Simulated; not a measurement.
**Convergence study of the k-point mesh for CoGa (P4mm, 2 atoms in the cell)**

```yaml
crystal:
  lattice:
    - [2.88864, 0.00000, 0.00000]
    - [0.00000, 2.88864, 0.00000]
    - [0.00000, 0.00000, 2.88864]
  atoms:
    - { symbol: Ga, position: [0.50000, 0.50000, 0.51731] }
    - { symbol: Co, position: [0.00000, 0.00000, 0.00000] }
```

Method: PBE (plane waves, PAW).

Base settings: basis.ecutwfc = 420 eV; kpoints.mp_grid.grid = 11 11 11; hamiltonian.xc = pbe; hamiltonian.pseudopotentials = {kind: paw} (the program's default PAW files); scf.occupations.method = gaussian; scf.occupations.width = 0.1 eV.

The second cell is the first with its lattice scaled by 0.98.

Only quantities that move along the ladder and can be compared are tabulated.

The count of work is k-points × plane waves × bands × iterations; it is no time. Core times come from one kind of shared machine, to one figure; runs under 30 s give none.

The starting cell has typed, rounded lattice constants, without a prior relaxation at this level. Its lattice was rescaled by up to half a per cent. One atom was moved a little off its site on purpose. Spin polarisation is off. The program's pressure includes its estimate of the finite-basis (Pulay) stress.

| kpoints.mp_grid.grid | free energy less the last step's (meV/atom) | energy of the compressed cell less the first (meV/atom) | pressure (GPa) | largest difference of a force vector from the last step's (eV/Å) | count of work / last | core time / last (rough) |
|---|---|---|---|---|---|---|
| 2 2 2 | 2.29 | 25.87 | -0.13 | 0.094 | 0.0022 | – |
| 3 3 3 | -19.53 | 15.14 | -2.25 | 0.026 | 0.0017 | – |
| 4 4 4 | 31.12 | 23.46 | -0.38 | 0.000 | 0.0050 | – |
| 5 5 5 | -9.01 | 19.05 | -1.33 | 0.003 | 0.0050 | – |
| 6 6 6 | -4.23 | 19.60 | -1.22 | 0.003 | 0.011 | – |
| 7 7 7 | 4.27 | 20.71 | -0.98 | 0.001 | 0.011 | – |
| 8 8 8 | 1.07 | 20.62 | -1.00 | 0.000 | 0.021 | – |
| 9 9 9 | 0.71 | 20.14 | -1.10 | 0.001 | 0.021 | – |
| 10 10 10 | 0.29 | 20.05 | -1.12 | 0.001 | 0.035 | – |
| 11 11 11 | -0.15 | 20.19 | -1.09 | 0.001 | 0.035 | – |
| 12 12 12 | -0.68 | 20.11 | -1.11 | 0.000 | 0.054 | – |
| 13 13 13 | -0.01 | 20.15 | -1.09 | 0.000 | 0.054 | – |
| 15 15 15 | -0.01 | 20.17 | -1.09 | 0.000 | 0.080 | – |
| 16 16 16 | 0.01 | 20.17 | -1.09 | 0.000 | 0.11 | – |
| 20 20 20 | 0.00 | 20.15 | -1.10 | 0.000 | 0.20 | – |
| 22 22 22 | 0.00 | 20.18 | -1.09 | 0.000 | 0.26 | 0.3 |
| 25 25 25 | -0.02 | 20.16 | -1.09 | 0.000 | 0.33 | 0.3 |
| 27 27 27 | -0.01 | 20.17 | -1.09 | 0.000 | 0.41 | 0.4 |
| 30 30 30 | 0.00 | 20.17 | -1.09 | 0.000 | 0.60 | 0.6 |
| 33 33 33 | 0.00 | 20.17 | -1.09 | 0.000 | 0.72 | 0.7 |
| 37 37 37 | 0.00 | 20.17 | -1.09 | 0.000 | 1.0 | 1 |

Coarsest kpoints.mp_grid.grid that holds the pressure within 0.2 GPa of the last step, with all finer ones: 6 6 6, at 0.011 of the last step's count of work; the step before is off by 0.23 GPa.

Coarsest kpoints.mp_grid.grid that holds the forces within 0.005 eV/Å of the last step, with all finer ones: 4 4 4, at 0.0050 of the last step's count of work; the step before is off by 0.026 eV/Å.

Coarsest kpoints.mp_grid.grid that holds the free energy within 0.5 meV/atom of the last step, with all finer ones: 13 13 13, at 0.054 of the last step's count of work; the step before is off by 0.68 meV/atom.

The energy difference between the two cells stays within 1 meV/atom of the last step's from 6 6 6 on, the total only from 9 9 9 on: much of the error is common to both cells and cancels.

Keys are those of the program.
